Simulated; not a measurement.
A run: ZnInGaO4 with a change (pressure 4.5 GPa); PBE, no SOC.

Input:

Input:
```yaml
crystal:
  lattice:
    - [1.670820788, 0.9646488317, 8.6638975911]
    - [-1.670820788, 0.9646488317, 8.6638975911]
    - [0, -1.9292976635, 8.6638975911]
  atoms:
    - { symbol: In, position: [0.996968584, 0.996968584, 0.996968584] }
    - { symbol: Ga, position: [0.2129114836, 0.2129114836, 0.2129114836] }
    - { symbol: Zn, position: [0.781198379, 0.781198379, 0.781198379] }
    - { symbol: O, position: [0.1363821568, 0.1363821568, 0.1363821568] }
    - { symbol: O, position: [0.8789713435, 0.8789713435, 0.8789713435] }
    - { symbol: O, position: [0.2887532815, 0.2887532815, 0.2887532815] }
    - { symbol: O, position: [0.7048147715, 0.7048147715, 0.7048147715] }
basis: { ecutwfc: 420, ecutrho_ratio: 4, xc_grid: 2, fft_grid_basis: typed }
kpoints: { mp_grid: { grid: [11, 11, 11] } }
hamiltonian:
  xc: pbe
  dispersion: none
  pseudopotentials: { kind: paw }
scf: { occupations: { method: fermi_dirac, width: 0.05 } }
relax: { f_tol: 0.01, max_steps: 60, cell: { stress_tol: 0.02, p_target: 4.5 } }
output: { forces: true, stress: true }
checkpoint: { write: state.ck, write_every: 1000 }
```

Output (explanatory and most iteration lines left out):

```
Relaxation: its limit of steps is 60 (relax.max_steps)
Pseudopotential: In, paw, valence charge 13
Pseudopotential: Ga, paw, valence charge 13
Pseudopotential: Zn, paw, valence charge 12
Pseudopotential: O, paw, valence charge 6
Crystal: 7 atoms, lattice volume = 83.784 Å³
Basis set: ecut = 420 eV, 1643 PW (Γ), exchange–correlation on 120×120×120 points (8 copies of the dense FFT grid, shifted against one another)
Bands: 38, of which v1, the nominal top of the filled ones, is band 31 counted from 1 (30 counted from 0)
Symmetry: 6 space group operations
Space group: R3m (ITA 160), of the structure as read, at distance tolerance 4.4e-5 Å
k-points: 146 of 1331 (time reversal used)
Functional: x = pbe(κ = 0.804, μ = 0.2195149727645171), c = pbe(β = 0.06672455060314922)
SCF iter   1: F=—  HF=-14971.075782 eV  |F-HF|=—  |Δ(HF+E_count)|=         —  Δρ=1.99e-3  dr2=7.33e-3  ethr=1.77e-3  ⟨swp⟩=6.0  Hψ=21241  notcnv=0  defer=1
SCF iter   2: F=—  HF=-14971.075665 eV  |F-HF|=—  |Δ(HF+E_count)|=   1.18e-4  Δρ=9.98e-4  dr2=2.05e-3  ethr=1.18e-5  ⟨swp⟩=2.1  Hψ=9725  notcnv=0  defer=12
SCF 1 converged in 8 iterations: F = -14971.075235 eV  dr2 = 7.33e-8
relax step   1: F+E_penalty+E_count = -14971.07523475 eV  Δ(F+E_penalty+E_count) = +0.000e0 eV  max|allowed force component| = 5.753e-4 eV/Å  Δτ_max = 0.0000 Å  P = +2.099 GPa  Ω = 83.784 Å³  (8 SCF iters, dr2 threshold 1.00e-7 eV, accepted)
[... steps on the carried basis left out ...]
relax step   7: F+E_penalty+E_count = -14971.05103234 eV  Δ(F+E_penalty+E_count) = +1.540e-4 eV  max|allowed force component| = 1.058e-3 eV/Å  Δτ_max = 0.0000 Å  P = +4.499 GPa  Ω = 82.605 Å³  stress off target by 3.94e-3 GPa  SCF on the basis re-selected at this cell (its energy is not comparable with the rows above)  (7 SCF iters)
SCF converged after 7 iterations
Free energy (F): -14971.051032 eV
Internal energy: -14971.051032 eV  (E = F + TS)
E sigma→0 (E₀):  -14971.051032 eV
Entropy (-TS):   -0.000000 eV (-0.000 meV/atom)
Fermi energy:    8.994882 eV
--- Forces (eV/Å), atoms counted from 1 ---
  atom   1  In     0.00000000    -0.00000000     0.00001040
  atom   2  Ga     0.00000000    -0.00000000     0.00105832
  atom   3  Zn     0.00000000     0.00000000    -0.00015659
  atom   4  O      0.00000000     0.00000000    -0.00065111
  atom   5  O      0.00000000     0.00000000    -0.00015325
  atom   6  O      0.00000000     0.00000000    -0.00095607
  atom   7  O     -0.00000000    -0.00000000     0.00084816
--- Stress (GPa, compression-positive) ---
        4.500218       0.000000       0.000000
        0.000000       4.500218       0.000000
        0.000000       0.000000       4.496064
  P = ⅓ Tr σ = 4.4988 GPa (44.988 kbar)
--- Relaxed structure (5 steps of the walk, 5 accepted, 2 SCFs on fresh bases) ---
  cell:  # Å, volume = 82.6054 Å³
    - [1.6631086677944422, 0.9601962370261352, 8.621380129414886]
    - [-1.6631086677944422, 0.9601962370261352, 8.621380129414886]
    - [-1.1322019611566535e-34, -1.9203924741020282, 8.621380129409346]
  atoms:
    - { symbol: In, position: [0.9970252908791885, 0.9970252908791885, 0.9970252908791883] }
    - { symbol: Ga, position: [0.2128758637652716, 0.2128758637652716, 0.2128758637652716] }
    - { symbol: Zn, position: [0.7812046790367392, 0.7812046790367392, 0.7812046790367393] }
    - { symbol: O, position: [0.13627581499916175, 0.13627581499916175, 0.13627581499916175] }
    - { symbol: O, position: [0.8789769534739444, 0.8789769534739444, 0.8789769534739443] }
    - { symbol: O, position: [0.2887380090610242, 0.2887380090610242, 0.2887380090610242] }
    - { symbol: O, position: [0.7049033886846716, 0.7049033886846716, 0.7049033886846716] }
```

Load acts through the strain it causes; cell and atoms are relaxed under it. No phonon test of stability was made. The cell was made from an ordered model of ZnInGaO₄ (space group R3m, No. 160) by this change: pressure 4.5 GPa. In the model Ga and Zn fill separate layers; in the real crystal (R-3m) they are mixed on the same sites.
